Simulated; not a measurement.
Input and output of a self-consistent single point for CrBrO (Pmm2, 6 atoms in the cell) (unnamed code).

Method: PBEsol+U, default PAW files made with PBE (plane waves; the unnamed code).

The change in words: lattice scaled by 0.98. Reference geometry:
```
CrBrO
1.0
    3.36944     0.00000     0.00000
    0.00000     3.96850     0.00000
    0.00000     0.00000     8.91362
Cr Br O
2 2 2
Direct
  0.00000   0.00000   0.60014
  0.50000   0.50000   0.40547
  0.00000   0.50000   0.19431
  0.50000   0.00000   0.80569
  0.50000   0.00000   0.45432
  0.00000   0.50000   0.54568
```
Moments meant for the start (each program seeds them in its own way; μB, in the order of the atoms Cr Cr Br Br O O): 3.0 3.0 0.0 0.0 0.0 0.0.

Reference input (self-consistent single point, DFT, PBEsol+U, plane waves, default PAW files made with PBE): basis.ecutwfc = 420 eV; kpoints.mp_grid.grid = 5 4 2; hamiltonian.xc = pbesol; hamiltonian.pseudopotentials = {kind: paw} (the program's default PAW files); hamiltonian.hubbard.sites = [{species: Cr, l: d, u_eff: 3.7}] eV; magnetization.spin_polarized = true; scf.occupations.method = fermi_dirac; scf.occupations.width = 0.02 eV. This run's input differs from it in these lines:

Unnamed-code input:
```diff
@@ -2,12 +2,12 @@
   lattice:
-    - [3.36944300, 0.00000000, 0.00000000]
-    - [0.00000000, 3.96850400, 0.00000000]
-    - [0.00000000, 0.00000000, 8.91361600]
+    - [3.30205400, 0.00000000, 0.00000000]
+    - [0.00000000, 3.88913400, 0.00000000]
+    - [0.00000000, 0.00000000, 8.73534400]
   atoms:
-    - { symbol: Cr, position_ang: [0.00000000, 0.00000000, 5.34940859], spin: 3.0 }
-    - { symbol: Cr, position_ang: [1.68472150, 1.98425200, 3.61420388], spin: 3.0 }
-    - { symbol: Br, position_ang: [0.00000000, 1.98425200, 1.73200472] }
-    - { symbol: Br, position_ang: [1.68472150, 0.00000000, 7.18161128] }
-    - { symbol: O, position_ang: [1.68472150, 0.00000000, 4.04963402] }
-    - { symbol: O, position_ang: [0.00000000, 1.98425200, 4.86398198] }
+    - { symbol: Cr, position_ang: [0.00000000, 0.00000000, 5.24242061], spin: 3.0 }
+    - { symbol: Cr, position_ang: [1.65102700, 1.94456700, 3.54191993], spin: 3.0 }
+    - { symbol: Br, position_ang: [0.00000000, 1.94456700, 1.69736469] }
+    - { symbol: Br, position_ang: [1.65102700, 0.00000000, 7.03797931] }
+    - { symbol: O, position_ang: [1.65102700, 0.00000000, 3.96864149] }
+    - { symbol: O, position_ang: [0.00000000, 1.94456700, 4.76670251] }
 basis:
```

Output, abridged:

```
SCF iter   1: F=—  HF=-13289.499012 eV  |F-HF|=—  |Δ(HF+E_count)|=         —  Δρ=3.21e-2 (↑3.21e-2 ↓2.28e-2)  dr2=1.43e0  dr2_m=4.79e-1  M=6.000 μB ∫|m|=7.233 μB  β_m=1.00  ethr=2.57e-3  ⟨swp⟩=1.0  Hψ=7128  notcnv=0
all-band conjugate gradients solve this SCF's bands
preconditioner: auto → Resta (q_TF=auto, 2.415 Å⁻¹)
spin=Collinear: Resta preconditioning applied to the charge; magnetization (m = ρ↑ − ρ↓) channel mixes plain (no charge-response kernel on spin).
   [... lines left out ...]
SCF iter  22: F=-13291.906670 eV  HF=-13291.906670 eV  |F-HF|=4.12e-9  |Δ(HF+E_count)|=   4.49e-9  Δρ=1.55e-6 (↑1.55e-6 ↓8.32e-7)  dr2=5.80e-9  dr2_m=3.55e-10  M=6.000 μB ∫|m|=6.758 μB  β_m=1.00  ethr=4.25e-11  ⟨swp⟩=1.6  Hψ=3736  notcnv=0
Mixer restart at iter 22: flushing history
SCF iter  23: F=-13291.906670 eV  HF=-13291.906670 eV  |F-HF|=9.08e-8  |Δ(HF+E_count)|=   1.64e-8  Δρ=5.16e-6 (↑5.16e-6 ↓2.52e-6)  dr2=9.44e-8  dr2_m=2.09e-9  M=6.000 μB ∫|m|=6.758 μB  ethr=1.07e-11  ⟨swp⟩=1.9  Hψ=4061  notcnv=0
SCF 1 converged in 23 iterations: F = -13291.906670 eV  dr2 = 9.44e-8
an eigenvalue changed by more than its tolerance at an iteration that met the thresholds in force, so the SCF went on 2 times, its first undamped step at …
Magnetization: 6.0000 μB (30.0000 up, 24.0000 down)
Absolute magnetization: 6.7545 μB (∫|ρ↑−ρ↓|, with the PAW one-centre terms)
Spin contamination: 0.1352 ħ² per cell (⟨S²⟩ above its minimum at these occupations)
Per-site moments (μB) at R_I (Å): [(2.5491986826727513, 0.825788377775534), (2.530622670016695, 0.8212202776969104), (-0.06688669810404173, 1.021158241814546), (-0.060798475403516766, 1.0061889877981063), (-0.08061033755470919, 0.8212202776969104), [...]
Free energy (F): -13291.906670 eV
Internal energy: -13291.906670 eV  (E = F + TS)
   [... lines left out ...]
Fermi energy:    6.272657 eV
   [... lines left out ...]
--- Stress (GPa, compression-positive) ---
       -0.771721       0.000000      -0.000000
        0.000000      -1.804836       0.000000
       -0.000000       0.000000      -0.343256
  P = ⅓ Tr σ = -0.9733 GPa (-9.733 kbar)
  The stress holds the Pulay correction. Without it, at fixed plane waves, as pw.x and ABINIT print it: P = -1.2485 GPa
Occupation matrices written to occupation_matrices
```

The run converged in 23 iterations. 

The starting cell comes from a database of computed structures (which also holds hypothetical and non-ambient phases and stackings), without a prior relaxation at this level. Its lattice was rescaled by up to half a per cent. One atom was moved a little off its site on purpose. For this run, on top of that: lattice scaled by 0.98. The magnetic order is the one reached from the typed start; others were not searched systematically. With U or open f shells several self-consistent states can exist. Forces in this geometry exceed 1 eV/Å. The unnamed code's pressure includes its estimate of the finite-basis (Pulay) stress.

These are the values that this program gave, and no reference: magnets with a U can end in a higher state.

Cost on one core of a shared machine: roughly 40 s.
